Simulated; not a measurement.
Cu on the 1x1 (101) (indexed on the two-atom tetragonal cell) surface of TiAl (cut with top plane Al + Ti), one in a 2x1 cell, energies for each (28.0 Å²). Energies are against an atom of fcc Cu, without zero-point or thermal terms; each row is named by its start.

Method: PBE (plane waves to 420 eV, PAW).

Slab: 17 atoms, 7.1 Å thick at the start under the adsorbate (thin: gaps and levels are the slab's own); k 5x6x1, smearing 0.1 eV, dipole-corrected; 8 atoms held, the rest relaxed; each run with such symmetry as its start has; no spin, no spin-orbit, no U, no dispersion correction.

A negative adsorption energy means that the adsorbate is more stable on the surface than in its reference. Heights count from the mean of the four host atoms in the top plane.

```tsv
starting site	E_ads (eV)	height (Å)	nearest host atom (Å)	bonded to	Δ work function (eV)	lateral drift (Å)
top Al	0.39	1.86	Ti 2.52	Al + 2 Ti	-0.41	1.9
top Ti	0.47	1.78	Ti 2.44	2 Al + Ti	-0.25	1.4
hollow Al-Ti-Ti over Al at depth 2.4 Å	0.43	1.83	Ti 2.49	Al + 2 Ti	-0.39	0.2
hollow Al-Ti-Ti over Al at depth 4.7 Å	0.39	1.86	Ti 2.52	Al + 2 Ti	-0.41	0.2
```
